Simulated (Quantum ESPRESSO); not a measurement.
# A series of runs on DyCd₂ (P6/mmm, 3 atoms in the cell)

```
CELL_PARAMETERS angstrom
      4.91029     0.00000     0.00000
     -2.45514     4.25244     0.00000
      0.00000     0.00000     3.47193
ATOMIC_POSITIONS crystal
  Dy 0.00000 0.00000 0.00000
  Cd 0.33333 0.66667 0.50000
  Cd 0.66667 0.33333 0.50000
```
Moments meant for the start (each program seeds them in its own way; μB, in the order of the atoms Dy Cd Cd): 5.0 0.0 0.0.

Base run A: LDA (PZ), SSSP 1.1.2 efficiency (PBE) pseudopotentials (Quantum ESPRESSO), self-consistent single point.

Its settings: ecutwfc = 50 Ry; ecutrho = 400 Ry; occupations = smearing; smearing = marzari-vanderbilt; degauss = 0.0099958 Ry; nspin = 2; input_dft = pz; potentials = {Dy: Dy.GGA-PBE-paw-v1.0.UPF, Cd: Cd.pbe-dn-rrkjus_psl.0.3.1.UPF}; K_POINTS = automatic 4 4 5 0 0 0; conv_thr = 1e-09 Ry; mixing_beta = 0.3.

The starting cell comes from a database of computed structures (which also holds hypothetical and non-ambient phases and stackings), without a prior relaxation at this level. With one magnetic atom in the cell only a parallel order is possible. With U or open f shells several self-consistent states can exist. The f electrons are in the valence without U or exact exchange, which can misplace them near the Fermi level. Spin-orbit terms, which matter for f shells, are left out. In the base run, with a pressure of about -5 GPa the cell is away from its equilibrium volume at this level. Without a gap this mesh is coarse (it stands for a supercell whose shortest vector is 17 Å).

ΔF is the free energy per atom less that of run A. A dash stands where there is no value to compare (another energy zero or no entropy term, no result, no spin, no clean gap, or a mesh too coarse for one). 

Run A gave: pressure (GPa) -5.30; size of the net moment (μB/atom) 1.67.

Runs:
- B: nspin: 2 → default
- C: parallel starting moments (0.25 0 0 μB)
- D: parallel starting moments (1.25 0 0 μB)
- E: parallel starting moments (7.5 0 0 μB)

Question: Which run ends lowest in free energy?

Answer: Lowest: run D, 3.8 meV/atom below the next (run E). Site moments there: Dy 4.75, Cd 0.03, Cd 0.03 μB. States that were not tried could lie lower.

| run | ΔF (meV/atom) | pressure (GPa) | size of the net moment (μB/atom) |
|---|---|---|---|
| A | 0.00 | -5.30 | 1.67 |
| B | 1078.1 | -5.19 | – |
| C | 6.4 | -5.18 | 1.68 |
| D | -5.4 | -5.14 | 1.67 |
| E | -1.57 | -5.32 | 1.66 |
